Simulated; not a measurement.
**Step by step: surface energy of the BaO(100) slab, the mean of its two faces**

This concerns the surface energy of the BaO(100) slab, the mean of its two faces. Reaction: 7 BaO (rock salt) → cell A.

A: a slab of BaO (rock salt, Fm-3m) cut along (100), 14 atoms, square cell of 3.94 Å (15.5 Å²), symmetry P4/mmm within 0.02 Å, 16.7 Å thick under 16 Å of vacuum, in-plane vectors held at the crystal's; planes from bottom to top: BaO × 7; all atoms within 0.5 Å of the crystal's sites, in a cell too small to show a reconstruction; spin state with PBE: run without spin.

Method: PAW, neutral cells at 0 K with nuclei at rest, on structures from PBE. The program runs with its default PAW set. Other levels take these structures. The lattices are those relaxed with PBE, so at other levels the solids can be strained, which adds to the spread. A dispersion term (D3(BJ), or D4 for r2SCAN) was computed beside these levels and is taken off wherever the name lacks it. Space groups of crystals are read within 0.01 Å. The runs are scalar-relativistic, without spin-orbit coupling.

Total energies of the cells in eV, at zero smearing width. They compare only within one column; the weights balance every element.

```tsv
cell	atoms	weight	PBE	PBE+D3(BJ)
A: BaO(100) slab	14	+1	-45636.22745	-45638.90953
BaO (rock salt)	2	−7	-6519.54632	-6519.99109
```

PBE: (-45636.22745) − 7 × (-6519.54632) = 0.5968 eV; dividing by 2 × 15.535 Å² and converting at 16.022 J/m² per eV/Å² gives 0.31 J/m².

PBE+D3(BJ): (-45638.90953) − 7 × (-6519.99109) = 1.0281 eV; dividing by 2 × 15.535 Å² and converting at 16.022 J/m² per eV/Å² gives 0.53 J/m².
